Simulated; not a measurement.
Start of a relaxation of (BaS)6/(NaI)6 rock salt (001) superlattice on NaI:

```yaml
crystal:
  lattice:
    - [4.61741, 0.00000, 0.00000]
    - [0.00000, 4.61741, 0.00000]
    - [0.00000, 0.00000, 38.77200]
  atoms:
    - { symbol: Ba, position: [0.00000, 0.00000, 0.00000] }
    - { symbol: S, position: [0.50000, 0.50000, 0.00000] }
    - { symbol: Ba, position: [0.50000, 0.50000, 0.08246] }
    - { symbol: S, position: [0.00000, 0.00000, 0.08246] }
    - { symbol: Ba, position: [0.00000, 0.00000, 0.16491] }
    - { symbol: S, position: [0.50000, 0.50000, 0.16491] }
    - { symbol: Ba, position: [0.50000, 0.50000, 0.24737] }
    - { symbol: S, position: [0.00000, 0.00000, 0.24737] }
    - { symbol: Ba, position: [0.00000, 0.00000, 0.32983] }
    - { symbol: S, position: [0.50000, 0.50000, 0.32983] }
    - { symbol: Ba, position: [0.50000, 0.50000, 0.41228] }
    - { symbol: S, position: [0.00000, 0.00000, 0.41228] }
    - { symbol: Na, position: [0.00000, 0.00000, 0.49562] }
    - { symbol: I, position: [0.50000, 0.50000, 0.49562] }
    - { symbol: Na, position: [0.50000, 0.50000, 0.57983] }
    - { symbol: I, position: [0.00000, 0.00000, 0.57983] }
    - { symbol: Na, position: [0.00000, 0.00000, 0.66404] }
    - { symbol: I, position: [0.50000, 0.50000, 0.66404] }
    - { symbol: Na, position: [0.50000, 0.50000, 0.74825] }
    - { symbol: I, position: [0.00000, 0.00000, 0.74825] }
    - { symbol: Na, position: [0.00000, 0.00000, 0.83246] }
    - { symbol: I, position: [0.50000, 0.50000, 0.83246] }
    - { symbol: Na, position: [0.50000, 0.50000, 0.91667] }
    - { symbol: I, position: [0.00000, 0.00000, 0.91667] }
```

All values below come from PBE (plane waves to 420 eV, PAW). No spin–orbit coupling. Its k-point mesh 5×5×1, Fermi–Dirac width 0.01 eV.

Held fixed: cell quantities a, b, angles; free forces relaxed under 0.02 eV/Å.

Problem. What does it relax into, and how much energy is released?

Solution. The energy falls by 0.295 eV, and the end has space group P4/nmm, which the start had and the run cannot lower.

```yaml
crystal:
  lattice:
    - [4.61741, 0.00000, 0.00000]
    - [0.00000, 4.61741, 0.00000]
    - [0.00000, 0.00000, 38.94546]
  atoms:
    - { symbol: Ba, position: [0.00000, 0.00000, 0.00233] }
    - { symbol: S, position: [0.50000, 0.50000, 0.00097] }
    - { symbol: Ba, position: [0.50000, 0.50000, 0.08283] }
    - { symbol: S, position: [0.00000, 0.00000, 0.08322] }
    - { symbol: Ba, position: [0.00000, 0.00000, 0.16518] }
    - { symbol: S, position: [0.50000, 0.50000, 0.16506] }
    - { symbol: Ba, position: [0.50000, 0.50000, 0.24710] }
    - { symbol: S, position: [0.00000, 0.00000, 0.24722] }
    - { symbol: Ba, position: [0.00000, 0.00000, 0.32946] }
    - { symbol: S, position: [0.50000, 0.50000, 0.32906] }
    - { symbol: Ba, position: [0.50000, 0.50000, 0.40995] }
    - { symbol: S, position: [0.00000, 0.00000, 0.41131] }
    - { symbol: Na, position: [0.00000, 0.00000, 0.48749] }
    - { symbol: I, position: [0.50000, 0.50000, 0.49888] }
    - { symbol: Na, position: [0.50000, 0.50000, 0.58259] }
    - { symbol: I, position: [0.00000, 0.00000, 0.57915] }
    - { symbol: Na, position: [0.00000, 0.00000, 0.66306] }
    - { symbol: I, position: [0.50000, 0.50000, 0.66484] }
    - { symbol: Na, position: [0.50000, 0.50000, 0.74922] }
    - { symbol: I, position: [0.00000, 0.00000, 0.74744] }
    - { symbol: Na, position: [0.00000, 0.00000, 0.82969] }
    - { symbol: I, position: [0.50000, 0.50000, 0.83313] }
    - { symbol: Na, position: [0.50000, 0.50000, 0.92479] }
    - { symbol: I, position: [0.00000, 0.00000, 0.91340] }
```
